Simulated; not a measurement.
PbI2 (R-3m, No. 166, 6 atoms in the cell; start mp-540789)

The numbers are results of PBEsol (plane waves, PAW), not measurements.

Numerical settings: plane-wave cutoff 520 eV, 8×8×8 k mesh, Fermi–Dirac smearing 0.01 eV, scalar-relativistic PAW data made under PBE.

Cell (relaxed at this level):

```
CELL_PARAMETERS angstrom
      2.27000     1.31059    14.19707
     -2.27000     1.31059    14.19707
      0.00000    -2.62117    14.19707
ATOMIC_POSITIONS crystal
  Pb 0.00000 0.00000 0.00000
  Pb 0.50000 0.50000 0.50000
  I  0.87708 0.87708 0.87708
  I  0.12292 0.12292 0.12292
  I  0.71041 0.71041 0.71041
  I  0.28959 0.28959 0.28959
```

| Quantity | Value |
|---|---|
| band gap | 2.17 eV |

Spin–orbit coupling is not included; with these elements it can move the gap by several tenths of an eV or more.

Cost on a shared machine: roughly 60 core-seconds.

A start named mp-… is a Materials Project structure, which need not be a measured phase.

The program is a quantum-chemistry and plane-wave code.
